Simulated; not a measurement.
Step 3 of the relaxation of P on the Si site + O vacancy in alpha quartz, charge +1: positions (Å) and forces (eV/Å). Calculation: PBE, PAW (plane waves to 420 eV). Γ-point k-points, no spin polarisation. The relaxation began from host sites, with small random moves.

```
242
Lattice="15.0634 0.0000 0.0000 -7.5317 13.0453 0.0000 0.0000 0.0000 16.5285" Properties=species:S:1:pos:R:3:forces:R:3 pbc="T T T"
P     -1.0410     2.0765     1.6913    0.5581    0.2196    0.0958
Si     2.3888    -0.0510     3.7172    0.1141    0.2210   -0.0017
Si     1.1510     2.2349     0.0537    0.1551    0.1336    0.0016
O     -0.9679     3.1738     2.8440   -0.0766   -0.1762   -0.4813
O      1.4025     1.0613     4.3924    0.1439   -0.1298   -0.1077
O      0.8463     3.6044     4.7464   -0.2400    0.2962   -0.2861
O      3.3337     0.6639     2.5914    0.0218   -0.1297    0.1743
O      2.5428     2.4540     0.8507   -0.5689    0.0089    0.0812
Si    -1.1962     2.0865     7.3577   -0.0193    0.0109   -0.0586
Si     2.3847     0.0028     9.1804    0.0429   -0.0999    0.0146
Si     1.3129     2.2453     5.5061    0.0325   -0.1087    0.1629
O     -1.0673     3.2542     8.4776    0.0118    0.0311    0.0503
O      0.2383     1.8097     6.6436    0.0111    0.0408   -0.0198
O      1.4380     1.1172     9.8896   -0.0331    0.0038    0.0033
O      0.8337     3.6674    10.3158   -0.0413    0.0420   -0.0707
O      3.3291     0.6857     8.0442    0.0035    0.0475   -0.0540
O      2.7516     2.5315     6.1946    0.0736   -0.0291    0.0428
Si    -1.2160     2.0805    12.8405    0.0067    0.0812   -0.0611
Si     2.3169    -0.0184    14.7454    0.1511    0.1169    0.0150
Si     1.3085     2.2828    11.0167   -0.0478    0.0176   -0.0079
O     -1.1140     3.2510    13.9782   -0.0092   -0.0303   -0.0501
O      0.2295     1.8228    12.1484   -0.0395   -0.0232    0.0564
O      1.2681     1.0386    15.4968    0.0005   -0.0931    0.2634
O      0.6870     3.6062    15.8773   -0.0214   -0.0459    0.2396
O      3.2426     0.7389    13.6403   -0.1445    0.0475    0.1277
O      2.7347     2.5519    11.7420    0.0875   -0.0221    0.0341
Si    -3.7187     6.4361     1.8374    0.1021   -0.0863    0.0825
Si    -0.0678     4.3508     3.6330    0.0730    0.0429    0.3375
Si    -1.2108     6.6586     0.0019   -0.0810   -0.0412    0.0275
O     -3.5978     7.5967     2.9686   -0.0350   -0.0445   -0.0255
O     -2.2706     6.1649     1.1385   -0.0025    0.0391    0.0099
O     -1.0860     5.3940     4.3456    0.0984   -0.1116   -0.0275
O     -1.6718     7.9608     4.7729    0.0117    0.0267   -0.0913
O      0.8388     5.0683     2.5075   -0.0487   -0.2441    0.1088
O      0.2386     6.9116     0.6945   -0.0053    0.0238   -0.0069
Si    -3.6940     6.4160     7.3450   -0.0313    0.0224   -0.0554
Si    -0.1118     4.3633     9.1858    0.0629   -0.0237    0.0039
Si    -1.1975     6.5822     5.4832   -0.0057    0.0086   -0.0359
O     -3.5535     7.5764     8.4782    0.0061   -0.0434   -0.0357
O     -2.2664     6.1254     6.6156   -0.0566   -0.0226    0.0404
O     -1.0647     5.4667     9.9005   -0.0028   -0.0161   -0.0573
O     -1.6767     8.0083    10.3393   -0.0207    0.0068   -0.0145
O      0.8339     5.0530     8.0524   -0.0431   -0.0218    0.0615
O      0.2462     6.8508     6.1745    0.0272   -0.0280   -0.0103
Si    -3.7115     6.4164    12.8575    0.0875    0.0285   -0.0322
Si    -0.1794     4.3657    14.6905   -0.0435    0.0152   -0.0511
Si    -1.1960     6.6218    11.0369    0.0822    0.0824    0.0349
O     -3.5902     7.5939    13.9780   -0.0022    0.0188    0.0042
O     -2.2641     6.1454    12.1655   -0.0981   -0.0320    0.0526
O     -1.1137     5.4800    15.4035    0.0636   -0.0264   -0.0060
O     -1.7012     8.0316    15.8226    0.0069    0.0026   -0.0001
O      0.8311     5.0359    13.6119    0.0566   -0.0226    0.0583
O      0.2401     6.8821    11.7581   -0.0617   -0.0229   -0.0546
Si    -6.2062    10.7298     1.8416    0.0895    0.0381    0.2701
Si    -2.6247     8.6901     3.6707   -0.0001   -0.0079    0.0728
Si    -3.7110    10.9740     0.0053   -0.0034   -0.0955    0.0070
O     -6.0863    11.9150     2.9661   -0.1306   -0.2815   -0.1400
O     -4.7678    10.4715     1.1386    0.0335   -0.0254    0.0008
O     -3.5624     9.7933     4.4067    0.0069   -0.0282   -0.0057
O     -4.1902    12.3254     4.8449   -0.1009    0.0447   -0.0495
O     -1.6904     9.3867     2.5349    0.0346    0.0433   -0.0251
O     -2.2685    11.2499     0.7005    0.0223   -0.0023    0.0038
Si    -6.2153    10.7628     7.3542    0.0512   -0.0778    0.0811
Si    -2.6156     8.6912     9.1970   -0.0055    0.1021    0.0364
Si    -3.6937    10.9440     5.5488    0.0553    0.0455   -0.0720
O     -6.1023    11.9310     8.4816    0.0067    0.0516    0.0195
O     -4.7664    10.4771     6.6734   -0.0386   -0.0450    0.0597
O     -3.5765     9.8090     9.8906    0.0158   -0.0827   -0.0134
O     -4.1958    12.3585    10.3083    0.0054   -0.0206    0.0230
O     -1.6628     9.3857     8.0749    0.0244   -0.0135   -0.0084
O     -2.2543    11.2325     6.2381    0.0427   -0.0035    0.0443
Si    -6.2173    10.7646    12.8511   -0.0599   -0.0747    0.0833
Si    -2.6397     8.7133    14.6741    0.0188   -0.0038    0.0749
Si    -3.7024    10.9791    11.0143   -0.0290    0.0342    0.0085
O     -6.1257    11.9075    14.0201   -0.0550   -0.0578   -0.0936
O     -4.7730    10.5180    12.1560    0.0322    0.0407   -0.0044
O     -3.5896     9.8300    15.3815   -0.0172    0.0814   -0.0134
O     -4.2449    12.3661    15.8730   -0.0887    0.0961   -0.0517
O     -1.6801     9.3974    13.5538   -0.0222   -0.0596   -0.0100
O     -2.2657    11.2551    11.7227   -0.0399    0.0208   -0.0468
Si     3.7640     2.0569     1.8978    0.1861   -0.0548   -0.1604
Si     7.4039    -0.0032     3.6796    0.0945    0.0634   -0.0221
Si     6.3010     2.2792     0.0047   -0.0560    0.1548    0.1034
O      3.8999     3.2387     2.9982    0.0204    0.0904   -0.0520
O      5.1678     1.8449     1.1048   -0.1433    0.0418   -0.0626
O      6.4457     1.1123     4.3711   -0.0069   -0.0580   -0.0720
O      5.8386     3.6534     4.7933   -0.0160    0.0252    0.0182
O      8.3658     0.6923     2.5556   -0.0306   -0.0922    0.0747
O      7.7429     2.5275     0.7268   -0.0055   -0.0579    0.0374
Si     3.8198     2.0669     7.3403   -0.0236    0.0103    0.0359
Si     7.4243     0.0154     9.1910   -0.0429   -0.0166   -0.0736
Si     6.3289     2.2757     5.5035    0.0124   -0.0050    0.0429
O      3.9313     3.2322     8.4717    0.0072   -0.0177   -0.0521
O      5.2611     1.8042     6.6377    0.0039    0.0009    0.0123
O      6.4591     1.1125     9.9080    0.0399   -0.0474   -0.0235
O      5.8047     3.6391    10.3393    0.0084   -0.0332    0.0215
O      8.3614     0.6953     8.0420   -0.0197    0.0133    0.0169
O      7.7752     2.5421     6.1935    0.0390   -0.0235   -0.0015
Si     3.7900     2.0793    12.8851    0.0165    0.0091    0.0185
Si     7.3971     0.0047    14.7053   -0.0295    0.0482   -0.0543
Si     6.3021     2.2620    11.0494    0.0020    0.0761    0.0204
O      3.9295     3.2532    14.0051   -0.0011   -0.0106    0.0131
O      5.2280     1.7768    12.1843   -0.0109   -0.0294   -0.0325
O      6.4297     1.1130    15.4109    0.0441   -0.1388   -0.0465
O      5.8402     3.6705    15.8263    0.0629   -0.0420    0.0063
O      8.3456     0.6996    13.5804    0.0290    0.0054    0.0424
O      7.7364     2.5511    11.7643   -0.0483    0.0359   -0.0376
Si     1.3263     6.4596     1.8171    0.1268    0.2245   -0.0977
Si     4.8878     4.3522     3.6762   -0.0255    0.0182   -0.0229
Si     3.8415     6.6474    -0.0115   -0.1767   -0.0500    0.0995
O      1.4642     7.6103     2.9577    0.0183    0.0030   -0.0467
O      2.7580     6.1655     1.1143    0.0289    0.0095   -0.0745
O      3.9439     5.4767     4.3710    0.0306   -0.0324   -0.0233
O      3.3547     8.0254     4.8063   -0.0035   -0.0134   -0.0274
O      5.8285     5.0241     2.5285   -0.0150    0.0276   -0.0183
O      5.2685     6.9049     0.7095    0.1468    0.0047    0.0603
Si     1.3159     6.4268     7.3309   -0.0053    0.0214    0.0419
Si     4.8847     4.3372     9.1904   -0.0270    0.0107    0.0379
Si     3.8320     6.6365     5.5098   -0.0235    0.0293    0.0030
O      1.4401     7.6128     8.4404   -0.0468   -0.0007   -0.0442
O      2.7551     6.1559     6.6307    0.0423   -0.0056   -0.0206
O      3.9242     5.4498     9.8872    0.0019   -0.0406   -0.0527
O      3.3285     8.0010    10.2986   -0.0254   -0.0352   -0.0099
O      5.8450     5.0290     8.0710    0.0095    0.0394   -0.0293
O      5.2703     6.8879     6.2201    0.0258   -0.0190    0.0179
Si     1.3191     6.4158    12.8788    0.0217    0.0592    0.0562
Si     4.9042     4.3625    14.6871   -0.0190   -0.0083   -0.0167
Si     3.8094     6.6194    11.0105   -0.0058    0.0384    0.0271
O      1.4448     7.5824    14.0111   -0.0022   -0.0693   -0.0633
O      2.7516     6.1461    12.1609   -0.0223    0.0200    0.0039
O      3.9551     5.4823    15.3879    0.0170   -0.0242   -0.0216
O      3.3501     8.0320    15.8295    0.0032    0.0463   -0.0272
O      5.8467     5.0315    13.5448   -0.0278   -0.0528    0.0380
O      5.2559     6.8850    11.7055   -0.0318    0.0207   -0.0167
Si    -1.1963    10.7679     1.8321   -0.0421   -0.0034    0.0197
Si     2.4094     8.7259     3.6808   -0.0412   -0.0380   -0.0028
Si     1.3100    10.9833     0.0024    0.0641   -0.0038   -0.0074
O     -1.0713    11.9328     2.9624   -0.0296   -0.0018   -0.0078
O      0.2478    10.4976     1.1359   -0.0096   -0.0055    0.0082
O      1.4406     9.8231     4.3818   -0.0304    0.0107    0.0638
O      0.8179    12.3590     4.8134   -0.0248    0.0126    0.0033
O      3.3516     9.4506     2.5649    0.0406    0.0870    0.0274
O      2.7583    11.2713     0.6946   -0.0293   -0.0092    0.0834
Si    -1.1814    10.7688     7.3732    0.0623   -0.0296   -0.0666
Si     2.4021     8.7108     9.1601    0.1040    0.0186   -0.0350
Si     1.3102    10.9811     5.5236    0.1476    0.0156   -0.1414
O     -1.0549    11.9358     8.4963   -0.0270    0.0377    0.0103
O      0.2583    10.4994     6.6584   -0.1636   -0.0288    0.1259
O      1.4632     9.8294     9.8733   -0.0285    0.0354    0.0303
O      0.8469    12.3731    10.3128    0.0587   -0.0209    0.0792
O      3.3637     9.3991     8.0296   -0.0417   -0.0740    0.0930
O      2.7598    11.2646     6.2041   -0.0186   -0.0171   -0.0028
Si    -1.1919    10.7764    12.8458    0.0249    0.0856    0.0901
Si     2.3970     8.7086    14.6937   -0.0320    0.0082    0.0895
Si     1.3248    10.9863    11.0134    0.0704   -0.0023    0.0004
O     -1.0732    11.9365    13.9881   -0.0338   -0.0601   -0.0353
O      0.2466    10.5102    12.1390    0.0300   -0.0080   -0.0216
O      1.4441     9.8228    15.4002    0.0207   -0.0464   -0.0490
O      0.8129    12.3657    15.8386   -0.0185    0.0406    0.0134
O      3.3384     9.3913    13.5591    0.0190    0.0403   -0.0546
O      2.7624    11.2573    11.7307   -0.0821    0.0021   -0.0038
Si     8.8349     2.0740     1.8501   -0.1009    0.0584    0.0138
Si    12.5394     0.0566     3.6164    0.0184   -0.1218    0.2117
Si    11.3672     2.2655     0.0217   -0.6429   -0.0651   -0.2484
O      8.9676     3.2461     2.9705   -0.0213   -0.0318   -0.0436
O     10.2989     1.8107     1.1629    0.3174    0.1210   -0.1819
O     11.6028     1.1782     4.2997   -0.0018    0.1709    0.0280
O     10.8792     3.6721     4.7939    0.0016    0.0277   -0.0351
O     13.5700     0.7714     2.4631   -0.0053    0.1793   -0.3744
O     12.8669     2.5479     0.7180    0.1885   -0.1568    0.3645
Si     8.8581     2.0606     7.3120   -0.0637    0.0431    0.0565
Si    12.4324     0.0038     9.1835    0.0489    0.0500    0.0228
Si    11.3806     2.2966     5.4871   -0.0375   -0.1464    0.0492
O      8.9950     3.2301     8.4352    0.0402    0.0142    0.0020
O     10.2897     1.7737     6.5806    0.0455   -0.0270   -0.1330
O     11.4670     1.1037     9.8900   -0.0046   -0.0221   -0.0342
O     10.8552     3.6531    10.3066    0.0185   -0.0471    0.0485
O     13.3758     0.7063     8.0533   -0.0266   -0.0399    0.0585
O     12.8036     2.5651     6.2166    0.0318    0.0111    0.0205
Si     8.8310     2.0772    12.8682   -0.0108   -0.0291    0.0506
Si    12.4659    -0.0142    14.6959   -0.1637    0.0598   -0.1111
Si    11.3315     2.2706    11.0140    0.0245    0.0613   -0.0168
O      8.9916     3.2311    14.0098    0.0125   -0.0683    0.0005
O     10.2634     1.8036    12.1503   -0.0046   -0.0038   -0.0232
O     11.5261     1.0953    15.4432    0.0824    0.0693    0.1247
O     10.9050     3.6508    15.8466    0.1613   -0.1321    0.0871
O     13.3826     0.7020    13.5626   -0.0134   -0.0327    0.0136
O     12.7745     2.5444    11.7141    0.0086   -0.0189    0.0386
Si     6.3340     6.4123     1.8413   -0.1417   -0.0044   -0.0048
Si     9.9190     4.3609     3.6719    0.0554    0.0862   -0.0274
Si     8.8400     6.6159     0.0040    0.0542    0.0791   -0.0102
O      6.4574     7.5724     2.9775   -0.0079   -0.0431    0.0282
O      7.7696     6.1386     1.1347    0.0701    0.0026   -0.0375
O      8.9731     5.4700     4.3839   -0.0072   -0.0223   -0.0103
O      8.3525     8.0042     4.8237   -0.0150   -0.0413    0.0691
O     10.8719     5.0413     2.5348   -0.0280    0.0053    0.0204
O     10.2762     6.9051     0.7119   -0.1122    0.0264   -0.1094
Si     6.3332     6.4094     7.3606   -0.0089   -0.0359   -0.0075
Si     9.9269     4.3451     9.1640   -0.0030   -0.0533   -0.0560
Si     8.8448     6.6229     5.5296   -0.0289    0.0219   -0.0080
O      6.4557     7.5788     8.4856   -0.0519   -0.0304   -0.0138
O      7.7748     6.1363     6.6575    0.0409    0.0186   -0.0412
O      8.9699     5.4547     9.8623   -0.0571    0.0875    0.0580
O      8.3593     7.9994    10.3154   -0.0252    0.0702   -0.0665
O     10.8868     5.0337     8.0447    0.0158   -0.0122    0.0154
O     10.2880     6.8976     6.2238    0.0265   -0.0110    0.0449
Si     6.3277     6.4089    12.8300    0.1195    0.0345    0.0097
Si     9.9482     4.3402    14.7057   -0.0774    0.0698   -0.0023
Si     8.8415     6.6113    11.0048    0.0959   -0.0760    0.0240
O      6.4633     7.5722    13.9639   -0.0172   -0.0117   -0.0185
O      7.7688     6.1288    12.1301   -0.0349    0.0065    0.0094
O      8.9931     5.4445    15.4147   -0.0088   -0.0405    0.0339
O      8.3541     7.9895    15.8090    0.0538   -0.0993    0.0895
O     10.8894     5.0335    13.5793    0.0286    0.0083    0.0028
O     10.2831     6.8710    11.7197   -0.0822   -0.0326   -0.0248
Si     3.8467    10.7972     1.8056    0.0646   -0.0126   -0.0086
Si     7.4126     8.6810     3.6843    0.1033    0.0204   -0.1100
Si     6.3640    10.9512    -0.0240   -0.1542    0.1250    0.0203
O      4.0731    12.0209     2.8737   -0.0623   -0.0185   -0.1913
O      5.2697    10.4857     1.0886    0.0169   -0.0170   -0.0745
O      6.4757     9.8234     4.3573   -0.0766    0.1157    0.0780
O      5.9601    12.3987     4.7221    0.0019   -0.0019   -0.0228
O      8.3723     9.3520     2.5472    0.0037    0.0234   -0.0239
O      7.7826    11.2239     0.7266   -0.1119    0.0656   -0.2005
Si     3.8381    10.7871     7.3285   -0.0615   -0.0062   -0.0786
Si     7.4078     8.6906     9.1863    0.0566    0.0279    0.0857
Si     6.3717    11.0031     5.4778   -0.0092   -0.1552   -0.0140
O      3.9583    11.9429     8.4641   -0.0118   -0.0229    0.0319
O      5.2718    10.5583     6.5915    0.0298    0.0978   -0.0464
O      6.4627     9.8076     9.8946   -0.0153    0.0325    0.0171
O      5.8468    12.3583    10.3153   -0.0011    0.0386   -0.0430
O      8.3447     9.3835     8.0505    0.0213    0.0534   -0.0512
O      7.8059    11.2443     6.1989   -0.0639    0.0415   -0.0570
Si     3.8298    10.7735    12.8584   -0.0312   -0.0423   -0.0245
Si     7.4260     8.6744    14.6641   -0.1142    0.0904    0.0385
Si     6.3356    10.9782    11.0192    0.0041   -0.0838   -0.0042
O      3.9665    11.9268    14.0067    0.0295    0.0366    0.0251
O      5.2666    10.5045    12.1527    0.0333    0.0076    0.0141
O      6.4783     9.8012    15.3675    0.0647    0.0158   -0.0159
O      5.9027    12.3685    15.8195    0.1724   -0.3013    0.2112
O      8.3738     9.3701    13.5429    0.0537    0.0251   -0.0744
O      7.7728    11.2512    11.7316    0.0027    0.0246   -0.0252
```

The cell's energy here lies 0.32 eV above the relaxed end, reached after 10 steps.
